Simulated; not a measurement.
**Point defects in ZnS**

Start from a 16-atom supercell of ZnS in the zinc blende structure (space group F-43m, No. 216) at its relaxed geometry.

```yaml
crystal:
  lattice:
    - [0.00000, 5.44349, 5.44349]
    - [5.44349, 0.00000, 5.44349]
    - [5.44349, 5.44349, 0.00000]
  atoms:
    - { symbol: S, position: [0.37500, 0.37500, 0.37500] }
    - { symbol: S, position: [0.37500, 0.37500, 0.87500] }
    - { symbol: S, position: [0.37500, 0.87500, 0.37500] }
    - { symbol: S, position: [0.37500, 0.87500, 0.87500] }
    - { symbol: S, position: [0.87500, 0.37500, 0.37500] }
    - { symbol: S, position: [0.87500, 0.37500, 0.87500] }
    - { symbol: S, position: [0.87500, 0.87500, 0.37500] }
    - { symbol: S, position: [0.87500, 0.87500, 0.87500] }
    - { symbol: Zn, position: [0.00000, 0.00000, 0.00000] }
    - { symbol: Zn, position: [0.00000, 0.00000, 0.50000] }
    - { symbol: Zn, position: [0.00000, 0.50000, 0.00000] }
    - { symbol: Zn, position: [0.00000, 0.50000, 0.50000] }
    - { symbol: Zn, position: [0.50000, 0.00000, 0.00000] }
    - { symbol: Zn, position: [0.50000, 0.00000, 0.50000] }
    - { symbol: Zn, position: [0.50000, 0.50000, 0.00000] }
    - { symbol: Zn, position: [0.50000, 0.50000, 0.50000] }
```

One neutral defect a cell, atoms relaxed at fixed cell.

The values are results of plane-wave PAW DFT at the PBE level (unnamed code 420 eV), no spin-orbit coupling, earlier PAW set, not measurements.

```csv
change,largest displacement of a host atom from its site in the perfect cell,pressure
perfect supercell,–,0.0 GPa
S vacancy,0.92 Å,-1.0 GPa
H interstitial (started 2.36 Å from the nearest host atom),…,…
Se on a S site,0.07 Å,1.4 GPa
Ge on a Zn site,0.17 Å,…
H interstitial (started 2.22 Å from the nearest host atom),0.05 Å,…
```

### Question
What belongs in the blanks?

### Answer

- H interstitial (started 2.36 Å from the nearest host atom), largest displacement of a host atom from its site in the perfect cell: 0.01 Å
- H interstitial (started 2.36 Å from the nearest host atom), pressure: 0.6 GPa
- Ge on a Zn site, pressure: 3.4 GPa
- H interstitial (started 2.22 Å from the nearest host atom), pressure: 0.5 GPa

The magnetic state is the one reached from the starting moments; the real material's order can differ, and small cells can't hold many antiferromagnetic ones. The cell is small, so the values are those of an ordered compound at a high defect concentration; dilute-limit values will differ. The mesh was chosen for an insulator and is coarse for the gapless case. Seeded moments were not kept for S vacancy, Se on a S site and Ge on a Zn site.
